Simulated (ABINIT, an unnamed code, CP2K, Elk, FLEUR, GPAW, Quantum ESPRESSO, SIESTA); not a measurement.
MnI2 (P-3m1, 3 atoms in the cell) computed with different codes at matched settings

Self-consistent single point.

```yaml
crystal:
  lattice:
    - [4.16858, 0.00000, 0.00000]
    - [-2.08429, 3.61010, 0.00000]
    - [0.00000, 0.00000, 7.14620]
  atoms:
    - { symbol: Mn, position: [0.00000, 0.00000, 0.00000], spin: 4.0 }
    - { symbol: I, position: [0.33333, 0.66667, 0.23089] }
    - { symbol: I, position: [0.66667, 0.33333, 0.76911] }
```
(The spins are starting values, not results.)

All programs got the same cell, k-point mesh and kind of occupations, and the same starting moments (in the unnamed code's words: kpoints.mp_grid.grid = 5 5 3; magnetization.spin_polarized = true; scf.occupations.method = fermi_dirac; scf.occupations.width = 0.05 eV); potentials, basis and cutoffs are each program's usual ones.

```csv
code,model,pressure (GPa),largest force (eV/Å),gap on the mesh (eV),size of the net moment (μB/atom),k-points,cutoff
CP2K,"PBEsol, GPW, DZVP-MOLOPT-SR-GTH basis, GTH-PBE potentials (GTH_POTENTIALS)",-1.31,0.140,1.423,1.67,38,grid 600 Ry
unnamed code,"PBEsol, PAW files made with PBE",-1.85,0.255,–,1.67,12,default
GPAW,"PBEsol, GPAW PAW datasets PBEsol (made by gpaw-setup)",-1.67,0.230,1.144,1.67,12,850 eV
SIESTA,"GGA PBEsol, numerical atomic orbitals DZP, PseudoDojo PBEsol standard norm-conserving potentials (rewritten from UPF to PSML)",-3.60,0.237,1.602,1.67,38,grid 400 Ry
FLEUR,"PBEsol, all-electron FLAPW (FLEUR), scalar-relativistic valence",–,0.239,1.149,1.67,12,Kmax 3.9 1/bohr
Elk,"PBEsol, all-electron FP-LAPW, Elk's shipped species files, APW+lo basis with extra local orbitals",–,–,1.103,1.67,12,rgkmax 8
ABINIT,"PBEsol, norm-conserving pseudopotentials (PseudoDojo nc-sr-04 PBEsol standard)",-1.79,0.247,1.225,1.67,12,48 Ha
Quantum ESPRESSO,"PBEsol, PseudoDojo standard norm-conserving (PBESOL) pseudopotentials",-1.79,0.247,1.225,1.67,12,100 Ry
```

A dash marks a value that a program does not give, or that is left out as unsure.

No gap is tabulated for the unnamed code: it is not read from that output, or partly filled or unconverged empty levels leave it unsure.

Gaps are read on the mesh.

The spread over the programs that give each value: pressure within 2.29 GPa; largest force within 0.115 eV/Å; gap on the mesh within 0.499 eV; size of the net moment within 0.00 μB/atom.

The starting cell comes from a database of computed structures (which also holds hypothetical and non-ambient phases and stackings), without a prior relaxation at this level. On the unnamed code's run: Spin-orbit coupling is off. With one magnetic atom in the cell only a parallel order is possible.

Task: Why do the programs differ, and what cannot be compared?

Result: Differences of this kind can come from the potentials, where these differ, and from what each basis and cutoff leave unconverged. The valence holds different numbers of electrons (CP2K 29, the unnamed code 49, GPAW 29, SIESTA 29, FLEUR 49, ABINIT 29, Quantum ESPRESSO 29). The zero of total energies and Fermi levels follows the potentials and each program's conventions, so they are not compared here. CP2K and SIESTA use small atom-centred bases, whose incompleteness enters pressures, forces and empty levels differently from a plane-wave cutoff. FLEUR and Elk treat all electrons, but the usual bases taken here (sphere radii, linearisation, local orbitals, empty states) were not tested for convergence, so the values are no reference for the others. The unnamed code's pressure is given at a fixed set of plane waves, as the other plane-wave codes print theirs; with its correction for the finite basis it is -1.81 GPa. Site moments depend on each program's spheres or projections; the total moment of the cell does not. The programs reduce the same mesh by symmetry to different extents, which changes the work and not the result. In the pressure, SIESTA (by 1.81) lies more than 1 GPa from the median of the plane-wave programs. In the gap, CP2K (by 0.198), SIESTA (by 0.377) and Elk (by 0.122) lie more than 0.12 eV from the median of the plane-wave programs. In the force vectors, CP2K (by 0.107) lies more than 0.08 eV/Å from the median of the plane-wave programs.

Keys are those of the unnamed code.
